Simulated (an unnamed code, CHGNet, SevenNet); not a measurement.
KNbO3 (model structure, started from the tetragonal perovskite type, P4mm, No. 99, 5 atoms in the cell; like a known high-temperature phase): properties by level of theory

| level (code) | lattice constant a (Å) | c axis length (Å) |
|---|---|---|
| CHGNet 0.3.0 | (withheld) | 4.230 |
| SevenNet-l3i5 | 4.030 | 4.205 |
| PBE (unnamed code) | 3.992 | 4.229 |

Some entries are withheld; supply them.


- CHGNet 0.3.0, lattice constant a (Å): 4.021

The unnamed code's density-functional and Hartree–Fock values are scalar-relativistic unless marked +SOC, with PAW data made under PBE.

Static lattice: no zero-point or thermal effects.

A model structure was made by putting elements into a prototype or built by hand; here it ended with the formula and space group of a phase in our tables.

The unnamed code is an electronic-structure program.
